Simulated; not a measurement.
A structure of ZrS2 on GaSe (ZrS2 octahedral (1T); the planes next to the gap being Se below and S above; layers strained to one cell) off equilibrium:

```
CELL_PARAMETERS angstrom
      3.77091     0.00000     0.00000
     -1.88546     3.26571     0.00000
      0.00000     0.00000    28.80000
ATOMIC_POSITIONS crystal
  Se 0.66667 0.33333 0.31250
  Ga 0.33333 0.66667 0.35313
  Ga 0.33333 0.66667 0.43854
  Se 0.66667 0.33333 0.47917
  S  0.00000 0.00000 0.58681
  Zr 0.33333 0.66667 0.63715
  S  0.66667 0.33333 0.68750
```

Method: PBE (plane waves to 420 eV, PAW). No spin–orbit coupling. Its k-point mesh 9×9×1, Fermi–Dirac width 0.01 eV. A dipole correction is on.

Question: What forces act on the atoms (eV/Å, in the order given)?

Answer: 
```
atom     Fx     Fy      Fz
----  -----  -----  ------
Se1   0.000  0.000  -0.170
Ga2   0.000  0.000   0.115
Ga3   0.000  0.000  -0.129
Se4   0.000  0.000   0.072
S5    0.000  0.000   0.474
Zr6   0.000  0.000   0.062
S7    0.000  0.000  -0.424
```
